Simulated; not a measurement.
Al (fcc), Σ11 (113) [1-10] symmetric tilt. One Na atom replaces one Al atom in a bicrystal of 28 atoms (one solute to 27 Å² of one boundary, a high coverage); atoms relaxed, cell held. Energies count from the site farthest from both boundaries, which lies only 3.8 Å away; negative means that the solute is drawn to the site. The cell is neutral. k-points: Γ-centred 4×11×2 mesh; occupations: Fermi-Dirac, 0.10 eV; spin polarisation not allowed. Spin-orbit coupling is left out.

Sites tried, by distance from the nearest boundary plane (Å): 0.00, 0.00, 1.35, 1.35.

Task: Does Na segregate by PBE run with an electronic-structure code, and with what energy at each site?

Result: 0.00 Å: -0.27 eV; 0.00 Å: -0.27 eV; 1.35 Å: -0.05 eV; 1.35 Å: -0.05 eV. The most favoured site tried binds it by 0.27 eV.
